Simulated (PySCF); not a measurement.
**Short convergence ladders for BP (R3m, 2 atoms in the cell)**

```
BP
1.0
    0.00000     2.28135     2.28135
    2.28135     0.00000     2.28135
    2.28135     2.28135     0.00000
B P
1 1
Direct
  0.00633   0.00633   0.00633
  0.25000   0.25000   0.25000
```

Base method: PBE, Gaussian basis gth-dzvp-molopt-sr, GTH pseudopotentials gth-pbe, FFT density fitting with multigrid (PySCF 2.14.0).

Base settings: cell.basis = gth-dzvp-molopt-sr; cell.pseudo = gth-pbe; cell.ke_cutoff = 60 Ha; make_kpts mesh = 2 2 2; mf.xc = pbe,pbe; smearing.sigma = 0.00183747 Ha; smearing.method = fermi; cell.precision = 1e-06; solver class = KRKS; density fitting = multigrid_numint.

Core times come from one kind of shared machine, to one figure; runs under 30 s give none.

**Shifted k-point meshes**

Moved along: scaled_center.

Shifted meshes do not hold Γ, so a gap read on them misses any band edge there.

Only quantities that move along the ladder and can be compared are tabulated.

| kmesh | free energy less the last step's (meV/atom) | gap on the mesh (eV) | core time / last (rough) |
|---|---|---|---|
| 2 2 2 | 72.90 | 3.695 | – |
| 3 3 3 | 8.39 | 2.607 | – |
| 4 4 4 | 1.83 | 2.143 | – |
| 5 5 5 | 0.62 | 1.860 | 0.2 |
| 6 6 6 | 0.25 | 1.729 | 0.3 |
| 7 7 7 | 0.10 | 1.595 | 0.5 |
| 8 8 8 | 0.03 | 1.454 | 0.8 |
| 9 9 9 | 0.00 | 1.413 | 1 |

Coarsest kmesh that holds the free energy within 0.5 meV/atom of the last step, with all finer ones: 6 6 6, at about 0.3 of the last step's time; the step before is off by 0.62 meV/atom.

**The k-point mesh**

The second cell is the first with its lattice scaled by 0.98.

Only quantities that move along the ladder and can be compared are tabulated.

| kmesh | free energy less the last step's (meV/atom) | energy of the compressed cell less the first (meV/atom) | gap on the mesh (eV) | core time / last (rough) |
|---|---|---|---|---|
| 2 2 2 | 1432.46 | 86.79 | 1.036 | – |
| 3 3 3 | 309.72 | 33.05 | 1.165 | – |
| 4 4 4 | 84.34 | 21.73 | 1.192 | – |
| 5 5 5 | 25.55 | 18.43 | 1.076 | – |
| 6 6 6 | 8.14 | 17.34 | 1.208 | 0.4 |
| 7 7 7 | 2.56 | 16.96 | 1.090 | 0.7 |
| 8 8 8 | 0.67 | 16.82 | 1.107 | 1.0 |
| 9 9 9 | 0.00 | 16.77 | 1.112 | 1 |

Coarsest kmesh that holds the energy of the compressed cell less the first within 1 meV/atom of the last step, with all finer ones: 6 6 6, at about 0.4 of the last step's time; the step before is off by 1.7 meV/atom.

Coarsest kmesh that holds the free energy within 5 meV/atom of the last step, with all finer ones: 7 7 7; the step before is off by 8.1 meV/atom.

The energy difference between the two cells stays within 1 meV/atom of the last step's from 6 6 6 on, the total only from 8 8 8 on: much of the error is common to both cells and cancels.

The gap on the mesh jumps up and down from mesh to mesh; it is no smooth measure of convergence.

**The width of Fermi-Dirac smearing**

The mesh stays at the base's, so the ladder's end is converged at best in this setting alone.

Only quantities that move along the ladder and can be compared are tabulated; the gap is left out on so coarse a mesh.

```csv
smearing.sigma,free energy less the last step's (meV/atom)
0.0367493 Ha,-590.94
0.0183747 Ha,-126.27
0.00734986 Ha,-9.54
0.00367493 Ha,-0.35
0.000734986 Ha,0.00
```

Widest smearing.sigma that holds the free energy within 5 meV/atom of the last step, with all finer ones: 0.00367493 Ha; the step before is off by 9.5 meV/atom.

On the base run: the starting cell has typed, rounded lattice constants, without a prior relaxation at this level. Its lattice was rescaled by up to half a per cent. One atom was moved a little off its site on purpose. Values carry the incompleteness of an atom-centred basis. The mesh is very coarse (it stands for a supercell whose shortest vector is 6 Å): a converged loop gives no converged values here.
